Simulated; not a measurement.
## LiOsO3, response to strain

Start from LiOsO$_{3}$ (space group R3c, No. 161; a cell from a computed database, its experimental status unchecked).

```
LiOsO3
1.0
    2.51482     1.45193     4.40634
   -2.51482     1.45193     4.40634
    0.00000    -2.90386     4.40634
Li Os O
2 2 6
Direct
  0.71501   0.71501   0.71501
  0.21501   0.21501   0.21501
  0.50002   0.50002   0.50002
  0.00002   0.00002   0.00002
  0.38073   0.12075   0.75566
  0.75566   0.38073   0.12075
  0.12075   0.75566   0.38073
  0.25566   0.62075   0.88073
  0.88073   0.25566   0.62075
  0.62075   0.88073   0.25566
```

Cartesian axes are those of the cell as printed.

Strains are applied to the cell and any free atomic positions relax.

The values are results of PBEsol, scalar-relativistic without spin-orbit coupling, not measurements.

Notes on the quantities. energy relative to the base: free energy F.

| change | volume per atom | energy relative to the base | largest internal atomic displacement |
|---|---|---|---|
| base | 9.65 Å³ | 0 meV/atom | – |
| isotropic strain −1.41 % | 9.25 Å³ | +9.6 meV/atom | 0.046 Å |
| isotropic strain −1.29 % | 9.28 Å³ | +8.0 meV/atom | 0.043 Å |
| uniaxial strain ε_xx = +3.35 % | 9.98 Å³ | +9.5 meV/atom | 0.069 Å |
| tensor shear ε_yz = −2.39 % | 9.65 Å³ | +8.6 meV/atom | 0.062 Å |

Without a gap, meshes like the base's 11×11×11 leave anisotropic stresses uncertain by several tenths of a GPa, and small strain energies with them. No phonon test of stability was made. Seeded moments were not kept for the base. No Hubbard U is applied, and correlation can decide whether such a compound is a metal. All final runs are without spin polarisation.
